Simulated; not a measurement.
Adsorption energy and surface dipole of O2 on monolayer 1H MoS2, one in a 3x3 cell, started at the site 'top S', worked from the runs' numbers; total energies count from the potentials' own zero.

Host crystal: monolayer 1H MoS2, with a band gap (PBE, scalar-relativistic without spin-orbit coupling).

Method: PBE with D3(BJ) dispersion (plane waves to 420 eV, PAW).

Slab: 29 atoms; k 2x2x1, smearing 0.01 eV, dipole-corrected; 1 atoms held, the rest relaxed; no symmetry held; spin-polarised from one start with parallel moments (other orders not tried), ending with about 2.0 μB a cell; orders that need a larger cell were not tried, no spin-orbit, no U. At the end no host atom lies within bonding distance. In D3-corrected PBE it is, or lies within 0.03 eV of, the lowest of the starts that converged.

| quantity | value |
|---|---|
| slab with the adsorbate | -62003.839 eV |
| clean slab, same cell and mesh | -60873.796 eV |
| reference, O2(g) | -1129.944 eV |
| area of the cell | 79.05 Å² |
| change of the step from the bottom to the top vacuum level | -0.011 eV |

What is the adsorption energy against this reference?

E(slab + adsorbate) − E(slab) − E(reference) = -0.10 eV, so in this state the adsorbate is more stable than in the reference, at a coverage of 1.27 a nm².
